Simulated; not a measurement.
## The (011) surface of orthorhombic SnS in its 1x1 cell (cut with top plane 2 Sn, bottom plane 2 Sn), outermost plane spacing 0.25 Å in the ideal cut (in the relaxation 4 S–Sn bonds formed; S ended outermost)

Computed with PBE with D3(BJ) dispersion (plane waves to 420 eV, PAW).

Slab: 32 atoms, S16Sn16, 10.9 Å thick at the start; k 5x3x1, smearing 0.025 eV, dipole-corrected; all atoms relaxed; symmetry of the start imposed; no spin, no spin-orbit, no U.

The surface energy (mean of both faces) is 0.43 J/m². The surface energy before relaxation comes out as 0.60 J/m². The ionisation potential (bulk valence edge below the top vacuum level) comes out as 4.10 eV and the electron affinity (the ionisation potential less the bulk band gap) is 3.45 eV. The energy released by relaxation is 1.38 eV and the cost is about 40 core-minutes (a rough figure).
